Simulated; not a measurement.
Starting geometry of a relaxation of a model of amorphous Hf22O50 on hcp Ti (0001), as a machine-learned potential (CHGNet) left it. It is a model cell: composition and starting density were chosen by hand.

```xyz
120
Lattice="8.8159 0.0000 0.0000 0.0000 10.1797 0.0000 0.0000 0.0000 19.8800" Properties=species:S:1:pos:R:3 pbc="T T T"
Ti     1.2215     0.9151     0.4297
Ti     8.3852     3.5943     0.4209
Ti     0.9830     5.8218    19.8516
Ti     8.5701     8.3729     0.0756
Ti     4.1302     0.9995     0.2579
Ti     2.5951     3.2858     0.5165
Ti     3.8617     5.9259     0.8082
Ti     2.4745     8.5132     0.2656
Ti     7.1956     1.1121     0.2856
Ti     5.4736     3.5332     0.5441
Ti     6.7922     6.0541     0.3403
Ti     5.6504     8.4444     0.3480
Ti     8.7254     1.9077     2.6745
Ti     1.2859     4.4977     2.5987
Ti     8.5807     6.9324     2.5142
Ti     1.2023     9.4571     2.5910
Ti     2.7635     1.7834     2.6986
Ti     4.2164     4.3097     2.8739
Ti     2.6415     7.0084     2.7568
Ti     4.1865     9.3707     2.5537
Ti     5.7550     1.7656     2.6343
Ti     7.1583     4.4172     2.6957
Ti     5.7119     6.8499     2.7957
Ti     7.2172     9.4144     2.5141
Ti     1.4319     0.9593     5.0648
Ti     8.6611     3.6133     5.0659
Ti     1.3014     6.1988     5.1041
Ti     8.7715     8.6045     5.1623
Ti     4.4028     1.0185     4.8508
Ti     2.7301     3.6318     4.9651
Ti     4.2515     6.2498     5.1708
Ti     2.8133     8.6887     5.0385
Ti     7.3728     0.9268     4.9612
Ti     5.8013     3.6365     5.0369
Ti     7.2332     6.1382     5.4092
Ti     5.8954     8.5733     5.0332
Ti     0.2502     1.9554     7.2814
Ti     1.5058     4.6631     7.2636
Ti     8.7875     7.0633     7.6810
Ti     1.4788     9.6536     7.6376
Ti     3.1298     1.9711     7.0548
Ti     4.3270     4.5672     7.1554
Ti     2.9287     7.2281     7.4281
Ti     4.5242     9.5989     7.0021
Ti     6.0163     1.9484     7.0230
Ti     7.5104     4.4074     7.6025
Ti     5.8316     6.9755     7.7737
Ti     7.3938     9.4766     7.3277
Hf     1.3434     8.0072    16.0733
Hf     3.8727     4.8077    15.6840
Hf     8.5557     1.1226    15.2820
Hf     6.6692     8.0636    14.0864
Hf     0.8025     6.1195    13.4971
Hf     7.5659     5.9394    17.1091
Hf     6.4359     2.6643    17.3152
Hf     3.5831     8.8392    13.6963
Hf     3.8884     5.2492    12.5683
Hf     4.9553     1.6648    14.2610
Hf     4.5486     9.6933    10.0015
Hf     3.1767     0.4132    17.1862
Hf     2.1875     2.9641     9.7523
Hf     1.7157     7.7955    10.5218
Hf     1.0204     3.0408    17.6144
Hf     4.0835     7.4317    17.9423
Hf     5.4357     3.9359    10.0109
Hf     6.9095     9.0505    17.1442
Hf     8.1404     2.6839    12.5152
Hf     1.8416     0.6004    11.8971
Hf     7.2957     1.1459     9.8686
Hf     6.9616     6.8380    10.6920
O      5.8402     4.5522    16.5341
O      6.7076     2.7898     8.7637
O      3.3941     0.8740    13.2767
O      3.9621     3.1789     8.7096
O      6.1124     0.1505    11.1247
O      5.7994     0.3126     8.4984
O      4.7798     7.1424    13.5890
O      8.2731     9.2017    15.1875
O      0.0067     6.9657     9.9267
O      0.2913     4.9834    17.9621
O      2.6006     3.7979    16.6269
O      8.5985     7.8068    17.5162
O      8.7535     0.3163     8.6941
O      6.0917     6.9340    18.3476
O      7.8009     7.1331    12.7182
O      4.5667     1.7679    16.1769
O      7.1068     9.5287    19.0627
O      0.1189     6.3533    15.4087
O      2.4813     1.7314    18.7049
O      2.8353     9.5023    15.4633
O      2.2257     6.3181    11.8321
O      4.6113     3.7377    13.9819
O      3.1314     6.6916    16.2638
O      0.7216     9.2390    11.4714
O      6.9413     1.9148    13.9675
O      1.7527     7.8951    13.9850
O      2.7144     6.4298    19.0857
O      3.5071     3.8427    11.1891
O      6.9531     0.8034    16.5581
O      8.2852     2.9954    16.1655
O      6.6415     2.8060    11.2289
O      4.8719     9.2648    17.3253
O      8.0706     2.3321    18.6587
O      2.5268     5.1412    14.1303
O      3.0326     1.1343    10.3619
O      6.4260     7.3474    15.8679
O      6.7170     5.3788     9.2472
O      0.6579     1.3739    13.4832
O      0.5298     3.6435     8.7128
O      2.3187     8.7716    17.8163
O      5.4844     9.7082    14.1092
O      3.2991     8.9922    11.6746
O      5.6376     5.4551    11.5548
O      5.4736     1.9362    18.9283
O      0.4843     1.9688    10.9339
O      1.3440     1.2038    16.4672
O      5.4917     7.8833     9.9110
O      5.6417     0.0684     1.3764
O      2.8343     8.6906     9.0497
O      8.6796     4.4395    13.0087
```

Level of theory: PBE, scalar-relativistic without spin-orbit coupling (plane waves to 420 eV, PAW). Sampling: a 2×2×1 Γ-centred mesh; Fermi-Dirac width 0.1 eV; no spin polarisation. The cell may change along c alone.

Bonds are counted up to Ti-Ti 3.12 Å, Ti-Hf 3.23 Å, Ti-O 2.52 Å, Hf-Hf 3.34 Å, Hf-O 2.76 Å, O-O 1.58 Å. Two cations that share two anions don't count as bonded, nor two that share one unless they lie closer than Ti-Ti 3.04 Å, Ti-Hf 3.15 Å, Hf-Hf 3.25 Å.

What does the relaxation do?

The energy falls by 39 meV/atom in 17 steps, and the largest force component goes from 1.40 to 0.023 eV/Å. The run converged. The volume changes by -0.0 %, to 1783.4 Å³ (the energy change holds a step of up to some meV/atom where a fresh plane-wave basis is taken at the new cell). Stress components of up to 2.2 GPa stay. Mean coordination at one set of cut-offs (metal atoms count anions alone where O, N, F or Cl are present; crystal and film together): Ti 0.92 to 0.96, Hf 5.73 to 5.73, O 3.40 to 3.44.

Which 6 atoms move most, and how (Å, apart from the cell's own change and a common shift)?


| atom | dx | dy | dz |
|---|---|---|---|
| Ti4 | 0.01 | 0.43 | 0.45 |
| O103 | 0.40 | -0.28 | 0.33 |
| O74 | 0.21 | -0.36 | -0.20 |
| O84 | 0.35 | -0.17 | -0.23 |
| Hf54 | 0.12 | -0.30 | -0.31 |
| Ti45 | -0.36 | 0.02 | 0.25 |
